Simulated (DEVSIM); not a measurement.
Structure: Mo/Ta2O5/p-InP capacitor, at 250 K.

```csv
layer (left to right),material,thickness (nm),Na (cm⁻³)
1,Ta2O5,19.0,-
2,InP,3900,2.6e16
```

Metal gate on the left, work function 4.6 eV. Fixed charge at the semiconductor interface -1.9e11 cm⁻² (in units of +e); no interface traps.

This is a model device: material constants are rounded textbook-type values typed into the input, and sizes, dopings and lifetimes were drawn at random. Values at 300 K; Nc and Nv go as T^1.5, mobilities as T to minus their exponent, the gap by Varshni's rule with the affinity fixed.

| parameter | Ta2O5 | InP |
|---|---|---|
| gap (eV) | 4.4 | 1.344 |
| affinity (eV) | 3.3 | 4.38 |
| permittivity | 24 | 12.5 |
| Nc (cm⁻³) | - | 5.7e17 |
| Nv (cm⁻³) | - | 1.1e19 |
| Varshni α (eV/K) | - | 0.000363 |
| Varshni β (K) | - | 162 |

Simulated with DEVSIM: 1D Poisson equation in equilibrium, Boltzmann statistics, complete ionisation; no quantum confinement or tunnelling. Metal contacts follow the ideal Schottky-Mott rule: no Fermi-level pinning, no interface dipoles.

Question: Give the band bending (positive: bands bend down) and minority sheet density.

Answer: 
```json
[
 {"Vg (V)": "-1.3", "ψs (V)": "-0.118", "minority carriers (cm⁻²)": "< 1e8"},
 {"Vg (V)": "-1", "ψs (V)": "-0.008", "minority carriers (cm⁻²)": "< 1e8"},
 {"Vg (V)": "-0.7", "ψs (V)": "0.247", "minority carriers (cm⁻²)": "< 1e8"},
 {"Vg (V)": "-0.4", "ψs (V)": "0.527", "minority carriers (cm⁻²)": "< 1e8"},
 {"Vg (V)": "-0.1", "ψs (V)": "0.812", "minority carriers (cm⁻²)": "< 1e8"},
 {"Vg (V)": "0.2", "ψs (V)": "1.099", "minority carriers (cm⁻²)": "1.9e8"}
]
```
